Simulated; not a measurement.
We look at the energy of one form of Ge over another. The value is E(A) − E(B), in meV per atom.

A: Ge (I4₁32), 4 atoms in the cell; this is a structure built by hand that this text hasn't matched to a measured one, k-point mesh 8×8×8 on the run's own vectors.
```
Ge
1.0
   -3.46165     3.46165     3.46165
    3.46165    -3.46165     3.46165
    3.46165     3.46165    -3.46165
Ge
4
Direct
  0.50000   0.00000   0.25000
  0.25000   0.25000   0.25000
  0.00000   0.25000   0.50000
  0.25000   0.50000   0.00000
```

B: Ge (diamond, Fd-3m), 2 atoms in the cell, k-point mesh 10×10×10 on the run's own vectors.
```
CELL_PARAMETERS angstrom
      0.00000     2.87995     2.87995
      2.87995     0.00000     2.87995
      2.87995     2.87995     0.00000
ATOMIC_POSITIONS crystal
  Ge 0.50000 0.50000 0.50000
  Ge 0.75000 0.75000 0.75000
```

All numbers come from an electronic-structure code, plane waves with PAW, the program's default PAW set, cutoff 420 eV, 500 eV for r2SCAN. The structures are at rest with PBE; other levels are single points on them. Neutral cells; Fermi-Dirac smearing of at most 0.05 eV in the solids, energies taken to zero width. The lattices are those relaxed with PBE, so at other levels the solids can be strained, which adds to the spread. A dispersion term (D3(BJ), or D4 for r2SCAN) was computed beside these levels and is taken off wherever the name lacks it. Nuclei at rest; no vibrational terms. No phonons were computed, so the higher form may be unstable once its symmetry is let go.

What is the computed value (r2SCAN)?

1033 meV/atom for A less B, so Ge (diamond, Fd-3m) (B) lies lower.

What do the other levels give, and how wide is the spread?


| Method | value (meV/atom) | less r2SCAN |
|---|---|---|
| PBE | 879 | -154 |

The levels span 154 meV/atom, from PBE (879) to r2SCAN (1033).
